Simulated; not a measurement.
MoSe2 (P6₃/mmc, No. 194, 12 atoms in the cell; start mp-1027692): smallest direct gap on the k points sampled by level of theory

No measured value is used here.

```
level (code)                                 value (eV)
-------------------------------------------  ----------
LDA                                       1.46
PBEsol+SOC                                1.42
dielectric-dependent PBEsol hybrid        1.76
HSE06+SOC                                 1.83
PBE0                                         …
```

What belongs in the gaps?


- PBE0, value (eV): 2.55

At these levels the smallest gap is indirect and lower: LDA 0.69, PBEsol+SOC 0.69, dielectric-dependent PBEsol hybrid 1.01, HSE06+SOC 1.20, PBE0 1.87 eV. Computed values are for a static lattice. Levels without +SOC have no spin–orbit coupling; where heavier elements are present it shifts gaps, mostly down, and can invert bands. The crystal itself was run without spin with LDA, dielectric-dependent PBEsol hybrid, PBE0; a magnetic state was not tried in these runs. The dielectric-dependent PBEsol hybrid took an exact-exchange fraction of 0.069 (1/ε∞ as computed). Values are at the PBE-D3(BJ) cell. Cutoffs and k meshes differ between the levels. The program's density-functional and Hartree–Fock values are scalar-relativistic unless marked +SOC, with PAW data made under PBE.

A start named mp-… is a Materials Project structure, which need not be a measured phase.
